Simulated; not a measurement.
Take SrTe in the rock salt structure (space group Fm-3m, No. 225; a = 6.607 Å) as the base. Axes: x, y, z lie along the cube axes.

It is then changed as follows: tensor shear ε_yz = +0.46 % (engineering shear γ = 0.0092), atoms relaxed at fixed cell.

Levels (PAW): PBEsol (420 eV, no spin-orbit coupling); r2SCAN (500 eV, scalar-relativistic without spin-orbit coupling).

The geometry is relaxed with PBEsol.

| Item | Value |
|---|---|
| PBEsol band gap | 1.55 eV |
| PBEsol electron mass | 1.3 mₑ along k, 0.24 mₑ across (at X) |
| PBEsol smallest direct gap | 2.30 eV |

With r2SCAN at the same geometry, the band gap rises by 0.486 eV (1.55 eV → 2.03 eV); the electron mass changes from 1.3 mₑ along k, 0.24 mₑ across (at X) to 1.2 mₑ along k, 0.25 mₑ across (at X); the smallest direct gap grows by 0.49 eV to 2.79 eV.

Single points use the geometry relaxed with PBEsol. With Te present, leaving out spin-orbit coupling can change the band edges. The cells carry an imposed strain or load. Effective masses come from finite differences of ±0.01 Å⁻¹. Along k means along the line from Γ to the band edge. No phonon test of stability was made.
